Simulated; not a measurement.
Cell and atoms of amorphous Si25O52 on silicon (111): The first 48 atoms are the crystal; the cell repeats, so the film has two interfaces. The lateral cell is the crystal's; the film's thickness and make-up were set by hand, and it can trade atoms with the crystal's faces. Levels at the Fermi energy are partly filled.

The film was packed at random, melted and quenched on the CHGNet potential while the crystal's atoms were held, annealed with the faces free, and all was then relaxed with DFT. O atoms were pushed apart under 1.9 Å during the dynamics, to hinder bonds among them. The hot cell started wider than the set density and was brought back towards it in steps. It is the lowest in DFT energy of 4 quenches. It is a model cell: composition and starting density were chosen by hand. No dispersion term was used.

```xyz
125
Lattice="7.7358 0.0000 0.0000 0.0000 13.3987 0.0000 0.0000 0.0000 20.9596" Properties=species:S:1:pos:R:3 pbc="T T T"
Si     1.9941     0.8632     0.7806
Si     7.5513     4.3685     0.4721
Si     1.9955     7.7838     0.2770
Si     0.2296    10.5412     0.3311
Si     5.3029     1.3868     0.5150
Si     3.5554     4.4625     0.3659
Si     5.7193     7.6171     0.7047
Si     4.4031    11.3289     0.3597
Si     0.0363     0.0278     1.6414
Si     1.7597     3.1925     1.2518
Si     0.0450     6.6438     1.1537
Si     2.3569    10.0442     0.9832
Si     3.9502    13.2854     1.5918
Si     5.4791     3.5537     1.2730
Si     3.7182     6.5790     1.2134
Si     5.9888     9.7978     1.3389
Si     7.4664    13.3471     3.9558
Si     1.7885     3.2249     3.6602
Si     7.7303     6.6457     3.5373
Si     2.0372    10.0336     3.3792
Si     3.7339    13.3686     3.8755
Si     5.6184     3.3350     3.6523
Si     3.7780     6.5977     3.5570
Si     5.9959     9.9525     3.7579
Si     7.5315     2.2359     4.5621
Si     1.8495     5.4601     4.3858
Si     0.2756     8.7934     4.4963
Si     1.7660    12.1972     4.4024
Si     3.7318     2.2415     4.6036
Si     5.7509     5.5826     4.3651
Si     3.9513     8.8808     4.0892
Si     5.5740    12.1308     4.6923
Si     7.4736     2.1988     6.9606
Si     1.6389     5.6873     6.7206
Si     1.6507     9.4158     8.6329
Si     2.2628    12.6103     6.6513
Si     3.5270     2.4442     6.9873
Si     5.6567     5.6172     6.7414
Si     3.6114     8.8443     6.3358
Si     4.7509    12.5042     6.8877
Si     1.7045     1.2555     7.9161
Si     7.5383     4.4949     7.6526
Si     1.3175     8.0419     6.7142
Si     0.9423    12.1196     8.6126
Si     5.3834     1.2273     7.7923
Si     3.6316     4.7365     7.5993
Si     5.4848     7.8857     7.3234
Si     3.4941    10.7380     7.7108
Si     4.9632     8.6481    17.4826
Si     3.4012     5.4440    10.7211
Si     1.6071     7.7669    14.0578
Si     0.5188     0.4341    18.9903
Si     0.3847     4.8746    13.2841
Si     4.6157     7.1493    14.8221
Si     4.1259    11.6181    16.6113
Si     7.7277     0.5490    14.5644
Si     2.5227     0.7226    12.5174
Si     4.0472     4.1335    15.5537
Si     2.3552     7.3759    18.8723
Si     0.5128     3.6489    18.5174
Si     5.0867    10.5870    11.6118
Si     5.5994     7.7427    10.4402
Si     6.2847    13.0065     9.9376
Si     5.2074    12.8407    19.3725
Si     2.8452     3.1414    12.8127
Si     5.1460    12.6337    13.7953
Si     1.0545    11.9346    16.6464
Si     1.2479    12.6881    10.9375
Si     2.5572     4.8701    18.3917
Si     0.1907     5.7166    10.5356
Si     0.0991     9.4746    18.2772
Si     1.9610     9.8006    11.6069
Si     6.9424     3.3783    15.7459
O      5.3662     0.8972     9.4719
O      0.2730    10.5654    17.0779
O      4.4287     5.5341    14.8220
O      7.6396     4.6592     9.3225
O      1.2811     6.1862    13.7030
O      3.7696     4.8398     9.2551
O      5.1604     8.1885     8.9320
O      6.3478     0.3386    13.7183
O      3.3176     3.2404    14.3935
O      3.5820     4.4484    19.6403
O      1.3162     0.6697    13.6421
O      4.4444    12.4872    17.9674
O      1.1761     8.2528    18.0958
O      6.8307    13.0056    19.1154
O      3.8371    13.2799    13.0573
O      4.8963    12.3049    15.3642
O      3.4966    10.3045    11.7226
O      6.9173     1.1056     0.7257
O      0.1797    12.6017    15.4594
O      7.5899     4.0532    17.0763
O      7.0973     7.1009    10.2637
O      7.5100    12.0525     0.7881
O      1.8201     5.9380    10.6982
O      7.0942    12.6918     8.5293
O      6.3540     8.8023    18.3040
O      3.1599     7.8925    14.5864
O      3.8076     8.0907    18.4922
O      5.3964    11.7141    10.4411
O      1.4785     8.7567    12.7551
O      5.5683    11.2405    13.0294
O      4.5925    10.0862    16.8425
O      1.0803    11.1796    11.6784
O      1.2797     3.5982    12.8363
O      7.5891     1.9110    15.4590
O      5.2068     7.5664    16.2913
O      0.4382    10.5061     8.5402
O      2.5611    11.5518    16.1840
O      1.8217     8.9597    10.1956
O      7.1754     4.4203    14.5126
O      0.3321     2.0207    18.6571
O      0.2695    10.3145    19.6573
O      5.3432     3.2589    15.9994
O      3.1804     4.4566    16.9072
O      3.6152     4.2448    11.8328
O      5.7627     9.1170    11.3273
O      7.4423    13.3650    11.0423
O      7.4255     4.3511    19.7617
O      1.2759    13.0619    17.7852
O      4.4425     6.7049    11.0275
O      7.2599     5.2046    11.9418
O      1.6099     0.3497    20.1989
O      4.8134     0.9634    19.9192
```

The numbers are results of PBE, scalar-relativistic without spin-orbit coupling (plane waves to 420 eV, PAW), not measurements. Sampling: a 3×2×1 Γ-centred mesh; Fermi-Dirac width 0.01 eV; collinear spin, started from moments on atoms (at the end a net moment of 0.7 μB, with unpaired spins of both signs, a broken-symmetry state; no other order was tried). On the 2D mesh stress components reach 1.3 GPa and force components 0.22 eV/Å. The crystal spans z = 0.3 to 8.6 Å (c = 21.0 Å).

The quench (nominally 450 K/ps over its main leg) was far faster than any real one, so the model tends to hold more defects than a real film. A cell of this size samples the disorder only roughly.

log10 of the states by slice (weights in the atoms' Voronoi cells, binned by the atoms' height, so slices without atoms are blank; states per eV and 1 Å slice, plus 0.01; Gaussian width 0.15 eV), x = z in Å, y = E - EF in eV:

```
|980990887676654444763|
|980990887565644343763|
|880990887565744343763|
|880880886565644343763|
|880990886554523232663|
|880880886553312122663|
|880880886543325132563|
|870880876444447242562|
|870780886444448242552|
|760770776343225021341|
|650660664221001000330|
|640550564121000000320|
|540440664121000000220|
|750660675232100000320|
|760660675243214010331|
|770670675334448142442|
|870770886444448242553|
|880880886454435133763|
|880880886554543233764|
|880880886555553232664|
|880880986654553233664|
|880990886655543233674|
|880990886655553344674|
|980990887666554455774|
|980980877667776676775|
|880880877779787888886|
|880880878789799898986|
|880880878799899898986|
|870880878799899888986|
|870780778899899888996|
|870770778899899898997|
|870770778989898898996|
|870770778989899898996|
|870770778889799898996|
|870770778899799898996|
|870770778899788898986|
|870770788788788788986|
```
Scale: ten equal steps from -2.000 (start of '0') to 1.018 (end of '9'), in the order '0123456789'; x runs from 0.499 to 20.5, y from -6.00 (bottom) to 3.00 (top).

The film has filled gap states; no band offsets are read from this model.
